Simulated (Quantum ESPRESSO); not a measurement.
**A series of runs on Ti2AlC (P6_3/mmc, 8 atoms in the cell)**

```
Ti2AlC
1.0
    3.05745     0.00000     0.00000
   -1.52872     2.64783     0.00000
    0.00000     0.00000    13.68598
Ti Al C
4 2 2
Direct
  0.33333   0.66667   0.08401
  0.66667   0.33333   0.91599
  0.66667   0.33333   0.58401
  0.33333   0.66667   0.41599
  0.33333   0.66667   0.75000
  0.66667   0.33333   0.25000
  0.00000   0.00000   0.00000
  0.00000   0.00000   0.50000
```

Base run A: LDA (PZ), GBRV 1.5 ultrasoft (LDA) pseudopotentials (Quantum ESPRESSO 7.5), self-consistent single point.

Its settings: ecutwfc = 50 Ry; ecutrho = 400 Ry; occupations = smearing; smearing = fd; degauss = 0.0073499 Ry; potentials = {Ti: ti_lda_v1.4.uspp.F.UPF, Al: al_lda_v1.uspp.F.UPF, C: c_lda_v1.2.uspp.F.UPF}; K_POINTS = automatic 7 7 2 1 1 1; conv_thr = 1e-10 Ry.

The starting cell comes from a database of computed structures (which also holds hypothetical and non-ambient phases and stackings), without a prior relaxation at this level. Spin polarisation is off. In the base run, with a pressure of about -7 GPa the cell is away from its equilibrium volume at this level.

ΔF is the free energy per atom less that of run A. All runs share one coarse 7 × 7 × 2 k-mesh. On a dense mesh, tetrahedra and narrow smearing would nearly agree, so the gap between run I and runs B, E, G and H is mostly an error of the mesh. 

Runs:
- B: smearing: fd → gauss
- C: smearing: fd → gauss; degauss: 0.0073499 Ry → 0.0147 Ry
- D: degauss: 0.0073499 Ry → 0.0147 Ry
- E: smearing: fd → mp
- F: smearing: fd → mp; degauss: 0.0073499 Ry → 0.02205 Ry
- G: smearing: fd → cold; degauss: 0.0073499 Ry → 0.0036749 Ry
- H: smearing: fd → cold
- I: occupations: smearing → tetrahedra_opt; smearing: fd → default; degauss: 0.0073499 Ry → default

```
run  ΔF (meV/atom)  pressure (GPa)  largest force (eV/Å)
---  -------------  --------------  --------------------
A             0.00           -7.01                 0.517
B              5.1           -7.08                 0.536
C              2.5           -7.05                 0.533
D            -21.5           -6.71                 0.423
E              6.1           -7.09                 0.537
F              6.7           -7.11                 0.563
G              6.2           -7.09                 0.532
H              5.9           -7.09                 0.533
I             11.9           -7.01                 0.551
```

Run D against A: The free energy drops by 21.5 meV/atom, the pressure goes from -7.01 to -6.71 GPa and the largest force goes from 0.517 to 0.423 eV/Å.

Run F against A: The free energy goes up by 6.7 meV/atom, the pressure goes from -7.01 to -7.11 GPa and the largest force goes from 0.517 to 0.563 eV/Å.

Run H against A: The free energy goes up by 5.9 meV/atom, the pressure moves little (-7.01 to -7.09 GPa) and the largest force goes from 0.517 to 0.533 eV/Å.
